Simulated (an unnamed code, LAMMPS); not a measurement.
Crystalline Al, 864 atoms, one frame of classical dynamics at 850 K, cell scaled from the potential's lattice parameter to the PBE one and held. Cell 24.25 × 24.25 × 24.25 Å, Al864, 864 atoms. Prepared with Mendelev's EAM (Al_mm.eam.fs) in LAMMPS: 30 ps at 850 K at fixed volume, last frame. 

Basis: localised support functions (accuracy medium) on a full density matrix. k-points: zone centre alone; occupations: Fermi-Dirac, 0.10 eV; spin polarisation not allowed. Scalar-relativistic, no spin-orbit coupling.

Question: What energy and bonding does PBE, support functions at accuracy medium on the grid of 420 eV run with the unnamed code give?

Answer: 
- energy of this one frame (with the electrons' smearing term) over the static perfect crystal, per atom = 0.135 eV/atom
- coordination (neighbours within 3.092 Å) = 0.1 % 6-fold, 0.9 % 7-fold, 4.9 % 8-fold, 14.7 % 9-fold, 29.3 % 10-fold, 33.8 % 11-fold, 16.2 % 12-fold, 0.1 % 13-fold
- Al-Al bonds, mean ± spread = 2.824 ± 0.153 Å
- pressure (static part) = 4.34 GPa
